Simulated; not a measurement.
NH3 on monolayer 1H WS2, one in a 3x3 cell, energies for each (79.2 Å²). Energies are against NH3(g), without zero-point or thermal terms; each row is named by its start.

Host crystal: monolayer 1H WS2, with a band gap (PBE, scalar-relativistic without spin-orbit coupling).

The numbers are results of PBE with D3(BJ) dispersion (plane waves to 420 eV, PAW), not measurements.

Model: 31-atom slab, 2x2x1 mesh, Fermi-Dirac 0.01 eV, dipole correction, 1 atoms held, the rest relaxed; each run with such symmetry as its start has; no spin, no spin-orbit, no U.

A negative adsorption energy means that the adsorbate is more stable on the surface than in its reference. Starts that drift may end in the same place. Heights count from the host atoms within 0.3 Å of the top one.

```
starting site            E_ads (eV)  height (Å)  nearest host atom (Å)                     bonded to  change of the vacuum step (eV)  lateral drift (Å)
-----------------------  ----------  ----------  ---------------------  ----------------------------  ------------------------------  -----------------
top S                         -0.17        2.89                 S 3.32  none within bonding distance                           -0.55                1.6
over W at depth 1.6 Å         -0.16        2.84                 S 3.38  none within bonding distance                           -0.72                0.0
hollow S-S-S                  -0.17        2.75                 S 3.31  none within bonding distance                           -0.74                0.0
bridge S-S (span 3.2 Å)       -0.17        2.79                 S 3.31  none within bonding distance                           -0.69                0.8
```
